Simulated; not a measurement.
System: N vacancy in wurtzite GaN (charge state +3). These are HSE06, atoms relaxed with HSE06 at the PBE lattice, PAW (plane waves to 420 eV) values and carry that method's errors.

Settings: 72 host sites, the relaxed PBE lattice, a 2×2×2 k-point mesh shifted by half a step along c, smearing 0.01 eV, spin-restricted, no image-charge correction. No zero-point or tunnelling terms. The charge state is imposed; whether it is stable for some Fermi level was not computed. Forms of the defect that were not tried may lie lower.

A. a nearby N atom hops onto the vacant site; the atom moves 3.26 Å along (-0.68, -0.34, 0.51) of the unit cell; the moving atom starts with neighbours Ga at 1.88, 2 Ga at 1.97, Ga at 2.02 Å and ends with Ga at 1.89, Ga at 1.97, 2 Ga at 2.01 Å; saddle order not checked.
B. a nearby N atom hops onto the vacant site; the atom moves 3.21 Å along (-1.00, -1.00, 0.00) of the unit cell; the moving atom starts with neighbours Ga at 1.88, 2 Ga at 1.98, Ga at 2.00 Å and ends with Ga at 1.88, 2 Ga at 1.98, Ga at 2.00 Å; saddle order not checked, on a symmetry element.

A band can be held on a symmetry element, so unchecked saddle points there may be too high.

Q: Put the candidates in order of forward barrier, lowest first, for HSE06, atoms relaxed with HSE06 at the PBE lattice, PAW.

A: A (2.85 eV), B (2.93 eV)
